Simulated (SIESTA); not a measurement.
A self-consistent single point of the (001) slab of Sc (cut from a parent of space group no. 194; 12 atoms in the cell) with SIESTA.

Method: GGA PBE, numerical atomic orbitals DZP, PseudoDojo PBE standard norm-conserving potentials (rewritten from UPF to PSML) (SIESTA).

The change in words: 12 atoms deep slab. Reference geometry:
```yaml
crystal:
  lattice:
    - [3.31993, 0.00000, 0.00000]
    - [-1.65996, 2.87514, 0.00000]
    - [0.00000, 0.00000, 21.92872]
  atoms:
    - { symbol: Sc, position: [0.66667, 0.33333, 0.43974] }
    - { symbol: Sc, position: [0.33333, 0.66667, 0.31922] }
    - { symbol: Sc, position: [0.66667, 0.33333, 0.68078] }
    - { symbol: Sc, position: [0.33333, 0.66667, 0.56026] }
```

Reference input (self-consistent single point, DFT, GGA PBE, numerical atomic orbitals DZP, PseudoDojo PBE standard norm-conserving potentials (rewritten from UPF to PSML)): XC.functional = GGA; XC.authors = PBE; potentials = PseudoDojo PBE standard; PAO.BasisSize = DZP; PAO.EnergyShift = 0.005 Ry; MeshCutoff = 400 Ry; kgrid.MonkhorstPack = 5 5 1; OccupationFunction = FD; ElectronicTemperature = 1160.45 K; MaxSCFIterations = 150; SCF.Mixer.Method = Pulay; SCF.Mixer.Weight = 0.2. This run's input differs from it in these lines:

```diff
@@ -4,3 +4,3 @@
 
-NumberOfAtoms                4
+NumberOfAtoms                12
 NumberOfSpecies              1
@@ -13,3 +13,3 @@
     -3.136879226    5.433234729    0.000000000
-     0.000000000    0.000000000   41.439267505
+     0.000000000    0.000000000   81.394124903
 %endblock LatticeVectors
@@ -17,6 +17,14 @@
 %block AtomicCoordinatesAndAtomicSpecies
-     3.136882363    1.811076432   18.222462053  1
-    -0.000003137    3.622158297   13.228077216  1
-     3.136882363    1.811076432   28.211190289  1
-    -0.000003137    3.622158297   23.216805451  1
+     3.136882363    1.811076432   18.222435289  1
+    -0.000003137    3.622158297   13.228091785  1
+     3.136882363    1.811076432   28.211122297  1
+    -0.000003137    3.622158297   23.216778793  1
+     3.136882363    1.811076432   38.199890699  1
+    -0.000003137    3.622158297   33.205547195  1
+     3.136882363    1.811076432   48.188577708  1
+    -0.000003137    3.622158297   43.194234203  1
+     3.136882363    1.811076432   58.177346110  1
+    -0.000003137    3.622158297   53.183002606  1
+     3.136882363    1.811076432   68.166033118  1
+    -0.000003137    3.622158297   63.171689614  1
 %endblock AtomicCoordinatesAndAtomicSpecies
```

Log, with long lists cut:

```
        iscf     Eharris(eV)        E_KS(eV)     FreeEng(eV)     dDmax    Ef(eV) dHmax(eV)
   scf:    1   -15360.201252   -15670.079810   -15670.774413  1.689410 -5.105443 90.516195
   scf:    2    50707.711141     5344.121106     5344.041755 12.216273 -8.582988**********
   scf:    3   -22036.318422   -14719.347457   -14719.956979 12.066507 -4.507488300.586117
   scf:    4   -13321.100049   -14076.263249   -14076.782735  0.155758 -4.513140401.539578
   scf:    5    -9949.614977   -14732.926986   -14733.413371  0.818014 -5.036610300.652934
   scf:    6   -16058.785955   -15762.900728   -15763.714983  0.243804 -4.887266 53.139680
   [... lines left out ...]
   scf:  144    -6874.295645   -13045.272895   -13045.649546  2.991594 -7.649011328.410712
   scf:  145    13535.261215    -7225.874745    -7226.073111  3.195458 -6.619472955.142011
   scf:  146     3958.192014   -10822.013270   -10822.336241  3.345233 -3.899797701.316279
   scf:  147     6049.024474    -9971.429628    -9971.751129  3.356035 -3.897007779.101693
   scf:  148     4634.857442    -9536.711026    -9536.928736  3.323288 -7.236946744.416976
   scf:  149    34694.615106      284.930644      284.759534  4.935084 -7.045007**********
   scf:  150    12491.534741    -8946.359814    -8946.588794  4.987935 -8.168691828.893242
SCF_NOT_CONV: SCF did not converge in maximum number of steps (required).
SCF_NOT_CONV: SCF did not converge in maximum number of steps (required).
Geom step, scf iteration, dDmax, dHmax:    0   150      4.987935    60.922530
Geom step, scf iteration, dDmax, dHmax:    0   150      4.987935    60.922530

ABNORMAL_TERMINATION
ABNORMAL_TERMINATION
Stopping Program from Node:    0
Stopping Program from Node:    0
```

The run ended unconverged after 150 iterations. 

The starting cell has typed, rounded lattice constants, without a prior relaxation at this level. The slab is cut from that crystal, and its faces are unrelaxed. Its lattice was rescaled by up to half a per cent. Values carry the incompleteness of an atom-centred basis.

Cost on one core of a shared machine: roughly 20 min.
